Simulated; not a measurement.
Consider this model of molten Hf18O37Mg. The frame is taken from the liquid, at a set temperature of 3300 K (mean kinetic temperature of the stretch 3184 K), run with the CHGNet potential and a short-range wall. O atoms were pushed apart under 1.9 Å during the dynamics, to hinder bonds among them. The volume is set by the preparation, not predicted. It is a model cell: composition and starting density were chosen by hand, and all elements were melted together. The stretch lasted under a few ps.

```xyz
56
Lattice="8.9679 0.0000 0.0000 0.0000 8.9679 0.0000 0.0000 0.0000 8.9679" Properties=species:S:1:pos:R:3 pbc="T T T"
Hf     1.3783     7.3523     7.0060
Hf     1.2166     4.4260     4.6066
Hf     3.8773     7.9743     8.6242
Hf     8.4742     1.0428     4.3976
Hf     7.7629     8.7491     7.7461
Hf     0.5765     8.2704     1.1127
Hf     1.5783     2.0635     7.4518
Hf     2.8393     2.0688     2.5034
Hf     4.2790     7.4020     4.0538
Hf     4.7823     4.2796     3.7356
Hf     8.2654     4.5049     7.5555
Hf     4.8736     2.2361     8.6596
Hf     8.8118     3.4688     1.6626
Hf     4.7552     1.1998     4.9678
Hf     6.0936     6.3110     1.2129
Hf     7.8865     6.6850     4.6307
Hf     4.9179     5.3505     6.7941
Hf     6.3536     0.5056     1.8468
O      4.9706     7.8175     1.7745
O      0.6088     6.1770     5.5467
O      3.9789     0.8830     0.9924
O      6.8677     2.1326     0.6810
O      7.6043     8.2157     0.9364
O      2.0630     7.4101     0.2522
O      4.7239     4.3216     1.7652
O      1.1418     1.0243     1.9089
O      7.7372     4.9485     0.5832
O      2.9653     2.8829     8.7318
O      3.1287     7.3093     6.1796
O      6.2785     1.2736     5.9016
O      0.7425     0.3202     8.4069
O      0.9329     0.8162     5.6248
O      0.5443     3.0111     8.8979
O      5.7046     7.7946     5.1681
O      8.9562     2.6846     3.5481
O      7.1530     3.2055     7.0946
O      4.5776     6.2082     0.0984
O      1.8055     3.8071     2.1795
O      7.9528     8.1776     6.0232
O      5.9662     8.8078     8.2407
O      3.3136     5.5968     4.4096
O      2.9490     5.3414     7.4202
O      0.2566     8.0395     3.4402
O      3.1430     2.5263     4.2858
O      1.0578     3.6311     6.2429
O      3.5033     0.3172     3.6997
O      3.4468     1.1442     7.1091
O      8.8670     6.9102     8.1814
O      6.9705     0.0770     3.4263
O      5.1133     2.2638     3.0178
O      4.6125     3.8754     5.5365
O      6.7473     5.6523     6.1299
O      5.3890     4.3336     8.4515
O      8.3655     4.9789     3.6129
O      5.9509     6.1227     3.4013
Mg     3.1189     4.7944     0.4616
```

Calculation: PBE, scalar-relativistic without spin-orbit coupling (plane waves to 420 eV, PAW). Sampling: the zone centre alone; Fermi-Dirac width 0.1 eV; no spin polarisation.

What static pressure (without the ions' kinetic part) does the frame have on this sampling and cutoff?

67.1 kbar

Which atoms bear the largest forces, and how large is the r.m.s. force component?

Hf18 (8.70 eV/Å along [-0.70, 0.39, -0.60]), Hf6 (6.09 eV/Å along [0.18, 0.03, 0.98]), Hf15 (5.41 eV/Å along [0.37, -0.83, 0.42]), Hf2 (5.18 eV/Å along [0.30, 0.25, -0.92]), O40 (5.10 eV/Å along [-0.98, -0.08, 0.17]), O51 (4.92 eV/Å along [0.31, -0.37, 0.88]), O30 (4.87 eV/Å along [0.97, 0.06, 0.25]), O49 (4.80 eV/Å along [0.28, -0.13, 0.95]). The r.m.s. component is 1.88 eV/Å.
